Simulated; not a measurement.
Structure of amorphous Hf$_{18}$O$_{37}$H$_{2}$ (periodic cell): The frame is taken from the quench, at a set temperature of 300 K (mean kinetic temperature of the stretch 398 K), run with the CHGNet potential and a short-range wall. O atoms were pushed apart under 1.9 Å during the dynamics, to hinder bonds among them. The volume is set by the preparation, not predicted. It is a model cell: composition and starting density were chosen by hand, and all elements were melted together. The stretch lasted under a few ps.

```
Hf18H2O37
1.0
    8.97223     0.00000     0.00000
    0.00000     8.97223     0.00000
    0.00000     0.00000     8.97223
Hf O H
18 37 2
Direct
  0.37900   0.73287   0.65898
  0.73526   0.73954   0.74850
  0.46082   0.07294   0.69141
  0.92722   0.34220   0.86800
  0.32701   0.18246   0.27903
  0.28088   0.82416   0.26842
  0.61316   0.39605   0.21290
  0.70062   0.07649   0.03651
  0.84239   0.70505   0.07988
  0.57479   0.40692   0.83897
  0.79904   0.20717   0.52501
  0.98812   0.66743   0.52798
  0.10618   0.96670   0.92709
  0.24764   0.49760   0.00782
  0.21330   0.34912   0.62052
  0.09691   0.99602   0.54340
  0.99864   0.42646   0.26123
  0.66039   0.88631   0.38209
  0.73936   0.31243   0.02299
  0.24004   0.63010   0.18475
  0.08671   0.43683   0.45553
  0.54111   0.87287   0.73473
  0.00848   0.20484   0.64480
  0.23906   0.56713   0.64008
  0.19429   0.31911   0.17739
  0.00052   0.49236   0.03619
  0.42688   0.29892   0.69681
  0.67621   0.60591   0.20488
  0.97639   0.84710   0.69481
  0.55537   0.14353   0.21146
  0.44825   0.79676   0.45035
  0.32037   0.69065   0.90005
  0.50513   0.85304   0.17347
  0.15389   0.02187   0.32380
  0.29129   0.13919   0.51108
  0.81172   0.33153   0.33027
  0.75977   0.87543   0.92806
  0.54286   0.59074   0.71738
  0.61101   0.08299   0.51317
  0.73939   0.28022   0.72771
  0.25288   0.98654   0.08675
  0.03571   0.77784   0.99896
  0.72288   0.58478   0.92367
  0.52585   0.12704   0.90664
  0.16614   0.78552   0.47219
  0.95007   0.63768   0.30511
  0.24424   0.95184   0.73789
  0.75767   0.74224   0.52050
  0.88096   0.00565   0.46412
  0.46713   0.43152   0.03380
  0.95265   0.13236   0.95969
  0.90846   0.52839   0.68866
  0.79456   0.91432   0.20557
  0.44810   0.36368   0.35589
  0.16246   0.35202   0.84755
  0.37388   0.76245   0.96128
  0.55256   0.75547   0.14988
```

These are PBE, scalar-relativistic without spin-orbit coupling (plane waves to 420 eV, PAW) values and carry that method's errors. Sampling: the zone centre alone; Fermi-Dirac width 0.02 eV; no spin polarisation.

Task: What static pressure (without the ions' kinetic part) does the frame have on this sampling and cutoff?

Result: 0.82 GPa

Task: Predict the force on each atom.

Result: 
```tsv
atom	Fx	Fy	Fz
Hf1	-1.69	-0.97	-0.30
Hf2	0.35	-0.38	0.95
Hf3	-0.86	1.32	0.55
Hf4	0.18	0.50	-0.86
Hf5	1.20	-0.60	-0.28
Hf6	0.39	0.36	-0.57
Hf7	-1.09	-0.09	0.56
Hf8	-0.37	-1.02	0.64
Hf9	0.12	1.20	1.04
Hf10	1.17	-1.03	0.00
Hf11	1.27	-0.78	-0.08
Hf12	-0.80	-1.92	1.56
Hf13	-0.34	-0.89	0.26
Hf14	-0.70	0.42	0.85
Hf15	0.01	-0.02	0.89
Hf16	-1.15	0.54	0.05
Hf17	1.23	0.47	-1.10
Hf18	0.57	0.54	-0.28
O19	0.03	-0.32	-0.27
O20	0.07	-0.19	0.39
O21	0.04	-0.44	0.03
O22	1.35	-0.22	0.06
O23	0.53	0.12	-0.38
O24	-0.09	-0.41	0.44
O25	-0.55	0.74	-0.53
O26	-0.67	-0.16	0.06
O27	0.01	1.32	0.56
O28	-0.33	0.00	0.80
O29	-0.38	-0.67	-0.53
O30	0.26	-0.10	-0.59
O31	-0.08	0.77	-0.62
O32	0.23	-0.01	-0.44
O33	-0.21	-0.59	0.30
O34	0.34	-0.48	0.22
O35	0.26	0.89	1.10
O36	-0.81	-0.81	0.87
O37	-0.22	0.18	-0.12
O38	0.36	-0.03	-1.08
O39	-0.48	-0.47	0.34
O40	-0.31	0.40	0.52
O41	0.69	-0.09	-0.34
O42	0.24	0.56	0.21
O43	0.83	-0.10	-1.09
O44	0.58	-0.29	-1.23
O45	1.06	0.78	-0.12
O46	-0.35	0.18	-0.91
O47	1.68	0.65	-0.67
O48	0.04	-0.21	-0.48
O49	-0.44	1.49	0.16
O50	-1.33	-0.05	-0.34
O51	-0.46	-0.20	-0.03
O52	-0.06	0.17	0.50
O53	-0.62	-0.27	-0.73
O54	-0.27	0.12	-0.08
O55	-0.13	-0.02	-0.35
H56	0.05	0.07	0.20
H57	-0.32	0.03	0.30
```
(forces in eV/Å)
